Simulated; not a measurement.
# ZrO$_{2}$ (space group Pca2_1, No. 29)

```xyz
12
Lattice="5.2868 0.0000 0.0000 0.0000 5.0727 0.0000 0.0000 0.0000 5.0983" Properties=species:S:1:pos:R:3 pbc="T T T"
Zr     0.1616     1.3516     1.2685
Zr     5.1252     3.7210     3.8177
Zr     2.8050     3.7210     1.2685
Zr     2.4818     1.3516     3.8177
O      1.9341     0.3435     0.5461
O      3.3526     4.7292     3.0953
O      4.5775     4.7292     0.5461
O      0.7093     0.3435     3.0953
O      1.2128     2.7207     0.0003
O      4.0740     2.3520     2.5494
O      3.8561     2.3520     0.0003
O      1.4306     2.7207     2.5494
```

Computed with r2SCAN, PAW, 500 eV (no SOC). k-mesh 5×5×5 (Γ-centred); smearing 0.05 eV (Fermi–Dirac).

```yaml
volume_per_atom: 11.39 Å³
density: 5.99 g/cm³
band_gap: 4.40 eV, indirect, Γ → mesh point (0.2, 0.4, 0.4)
total_energy: -1779.393 eV/atom (σ→0; compares only within this code and set-up)
```

No phonon test of stability was made. This is not the structure that ZrO2 has at room temperature and ambient pressure.
